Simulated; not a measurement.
Quartz-high SiO2 (high-temperature phase)

The numbers are results of PBEsol (PAW), not measurements.

Settings: plane-wave cutoff 520 eV, 6×6×6 k mesh, perturbation theory, scalar-relativistic PAW data made under PBE.

Cell (relaxed at this level):

O2Si is taken in the hexagonal space group P6₂22 (No. 180), Pearson symbol hP9. Cell: a = b = 5.080 Å, c = 5.559 Å, α = β = 90.00°, γ = 120.00°. Si on 3c is coordinated by 4 O at 1.615 Å (tetrahedral). O on 6j sees 2 Si at 1.615 Å (bent). (Neighbours: up to the widest gap in distance over summed covalent radii, below 1.35, at either atom.)

```
Property                                                  Result
--------------------------------------------------------  ------
electronic dielectric constant ε∞ (mean over three axes)    2.38
```

Note: symmetry holds this phase in the static calculation, where it need not be a minimum; held by symmetry at 0 K, a high-temperature phase can be a saddle point.

It cost roughly 30 core-minutes of CPU time.

The program is an electronic-structure code.
